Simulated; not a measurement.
The parent structure is PbTiO₃ in the cubic perovskite structure (space group Pm-3m, No. 221; a = 3.919 Å).

The values are results of Kohn–Sham DFT with the PBEsol functional, run with PAW and 420 eV plane waves, scalar-relativistic without spin-orbit coupling, not measurements.

Before the change:

| Item | Result |
|---|---|
| Valley order | Γ 1.57 eV; a point along ⟨100⟩, about 0.1 Å⁻¹ from Γ 1.57 eV; X along ⟨100⟩ 1.57 eV; a point along ⟨111⟩, about 0.7 Å⁻¹ from Γ 2.60 eV |
| Lattice parameter a | 3.919 Å |
| Hole mass | 0.22 mₑ along k, 0.74 mₑ across (at X) |

The change: a hydrostatic pressure of 22.5 GPa.

What happens to the mean gap deformation potential ΔEg/Δln V?

The mean gap deformation potential ΔEg/Δln V amounts to +2.0 eV.

Predict the new valley order.

The valley order (the lowest conduction-band minima on the path, energy above the VBM, named in the base's zone) changes from Γ 1.57 eV; a point along ⟨100⟩, about 0.1 Å⁻¹ from Γ 1.57 eV; X along ⟨100⟩ 1.57 eV; a point along ⟨111⟩, about 0.7 Å⁻¹ from Γ 2.60 eV to X along ⟨100⟩ 1.38 eV; a point along ⟨111⟩, about 0.7 Å⁻¹ from Γ 2.55 eV.

What happens to the lattice parameter a?

The lattice parameter a decreases by 0.123 Å (3.919 Å → 3.796 Å).

Estimate the effect on the hole mass.

The hole mass changes from 0.22 mₑ along k, 0.74 mₑ across (at X) to 0.13 mₑ along k, 0.26 mₑ across (at X).

With Pb present, leaving out spin-orbit coupling can change the band edges. Load acts through the strain it causes; cell and atoms are relaxed under it. Masses are band curvatures over ±0.01 Å⁻¹ around the edge. Along k means along the line from Γ to the band edge. Whether these cells are dynamically stable was not tested. Competing high-pressure phases were not computed. All final runs are without spin polarisation. Many cubic perovskites are stable only at high temperature; tilts and polar distortions were not tested. This is not the structure that PbTiO3 has at room temperature and ambient pressure.
